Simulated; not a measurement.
La on the 1x1 (111) surface of fcc Al, one in a 2x2 cell, started at the site 'hollow Al-Al-Al over Al at depth 4.6 Å'

Calculation: PBE (plane waves to 420 eV, PAW).

Set-up: 17 atoms, 7.0 Å thick at the start under the adsorbate (thin: gaps and levels are the slab's own); mesh 6x6x1; 0.1 eV smearing; dipole correction on; 8 atoms held, the rest relaxed; start symmetry kept, larger cells not searched; no spin, no spin-orbit, no U, no dispersion correction. At the end it is bonded to 6 Al. In PBE this state lies 0.12 eV over the lowest of the starts that converged ('hollow Al-Al-Al over Al at depth 2.3 Å').

```
Item                                                                                                                                                                            Value
----------------------------------------------------------------------------------------------  -------------------------------------------------------------------------------------
energy of the end state, in which the adsorbate rearranged the host, against an atom of fcc La                                                                             8.3 kJ/mol
work function of the top face                                                                                                                                                 2.38 eV
change of the work function                                                                                                                                                  -1.65 eV
change of the step from the bottom to the top vacuum level, against the clean slab                                                                                           -1.58 eV
energy released by relaxation                                                                                                                                                 0.77 eV
height of the binding atom over the highest Al atom, which rose out of the top layer                                                                                        1.495 Å
largest move of a host atom                                                                                                                                                    0.91 Å
caution                                                                                         the host itself rearranges in this cell, so the energy holds part of a reconstruction
cost                                                                                                                                            about 3 core-minutes (a rough figure)
```

A negative adsorption energy means that the adsorbate is more stable on the surface than in its reference.
